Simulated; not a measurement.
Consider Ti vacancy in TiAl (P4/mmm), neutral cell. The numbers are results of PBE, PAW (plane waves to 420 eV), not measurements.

Settings: 36 host sites, the relaxed PBE lattice, a 2×2×2 k-point mesh shifted by half a step, smearing 0.10 eV, spin-restricted, no image-charge correction. Energies are static. Forms of the defect that were not tried may lie lower.

Barriers: single points on a 4×4×4 k-point mesh shifted by half a step at the bands' geometries (they differ from the bands' own by up to 0.13 eV, and are uncertain by about as much).

A. Al moves across to the other sublattice, leaving an antisite beside a new vacancy; the atom moves 2.78 Å along (0.49, -0.49, -0.49) of the unit cell; from a vacant Ti site with 12 nearest neighbours to a vacant Al site with 12 nearest neighbours, Al on the Ti site 2.85 Å away; the moving atom starts with neighbours 2 Al at 2.82, 2 Al at 2.83; 2 Ti at 2.83, Ti at 2.84, 3 Ti at 2.85, Ti at 2.87 Å and ends with 3 Al at 2.86, Al at 2.88, 2 Al at 2.90, Al at 2.92; 2 Ti at 2.76, 2 Ti at 2.78 Å; saddle order first order.
B. a nearby Ti atom hops onto the vacant site; the atom moves 2.73 Å along (0.00, -0.97, 0.00) of the unit cell; the moving atom starts with neighbours 4 Al at 2.83, 4 Al at 2.86; 2 Ti at 2.82, Ti at 2.91 Å and ends with 4 Al at 2.83, 4 Al at 2.86; 2 Ti at 2.82, Ti at 2.91 Å; saddle order first order.

Rank these by forward barrier (lowest first), as PBE, PAW gives it.

B (1.20 eV), A (1.47 eV)
